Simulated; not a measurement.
SnS2, response to strain

The reference is SnS2 in the CdI2 type structure (space group P-3m1, No. 164; a = 3.669 Å, c = 5.806 Å; layered, stacked along the Cartesian z axis). Axes: x lies along a and z along c of the hexagonal cell.

Strains are applied to the cell and any free atomic positions relax; under biaxial strain the out-of-plane vector relaxes too; under stress the whole cell relaxes.

The values are results of PBE-D3(BJ) (PAW; 420 eV plane waves; without spin-orbit coupling), not measurements.

| variant | band gap | smallest direct gap | space group | gap character |
|---|---|---|---|---|
| base | 1.27 eV | 1.70 eV | P-3m1 (No. 164) | indirect, K–Γ (87 % along) → k = (0, 0.400, 1/3) in the run's primitive reciprocal basis |
| biaxial strain −4.10 %, plane normal [001], relaxed out of plane | 1.29 eV | 1.88 eV | P-3m1 (No. 164) | indirect, k = (0, 0.100, 0.167) in the run's primitive reciprocal basis → L–M (17 % along) |
| biaxial strain −3.86 %, plane normal [001], relaxed out of plane | 1.31 eV | 1.89 eV | P-3m1 (No. 164) | indirect, k = (0, 0.100, 0.167) in the run's primitive reciprocal basis → L–M (17 % along) |
| biaxial strain −3.59 %, plane normal [001], relaxed out of plane | … | 1.89 eV | P-3m1 (No. 164) | indirect, k = (0, 0.100, 0.167) in the run's primitive reciprocal basis → L–M (33 % along) |
| biaxial strain +2.30 %, plane normal [001], relaxed out of plane | 0.99 eV | 1.10 eV | P-3m1 (No. 164) | indirect, Γ → k = (0, 0.400, -1/3) in the run's primitive reciprocal basis |
| biaxial strain +4.81 %, plane normal [001], relaxed out of plane | 0.46 eV | – | P-3m1 (No. 164) | … |
| uniaxial strain ε_zz = +3.14 % | … | 1.86 eV | P-3m1 (No. 164) | indirect, K–Γ (73 % along) → L–M (33 % along) |
| tensor shear ε_xy = +3.91 % | … | 1.67 eV | P-1 (No. 2) | indirect, k = (0.100, 0.100, 0) in the run's primitive reciprocal basis → k = (0.400, -0.400, 1/3) in the run's primitive reciprocal basis |
| uniaxial stress, 2 GPa tension along x | 1.09 eV | 1.51 eV | C2/m (No. 12) | indirect, Γ–C (13 % along) → k = (0, 0.400, 1/3) in the run's primitive reciprocal basis |
| uniaxial stress, 8 GPa tension along x | 0.34 eV | 0.71 eV | C2/m (No. 12) | indirect, Γ → k = (0, -1/2, 0.167) in the run's primitive reciprocal basis |

**Question.** What belongs in the blanks?

**Answer.** 
- biaxial strain −3.59 %, plane normal [001], relaxed out of plane, band gap: 1.33 eV
- biaxial strain +4.81 %, plane normal [001], relaxed out of plane, gap character: direct at Γ
- uniaxial strain ε_zz = +3.14 %, band gap: 1.42 eV
- tensor shear ε_xy = +3.91 %, band gap: 0.97 eV

Stability under load was not tested beyond the relaxation. k-point labels follow each cell's own Brillouin zone.
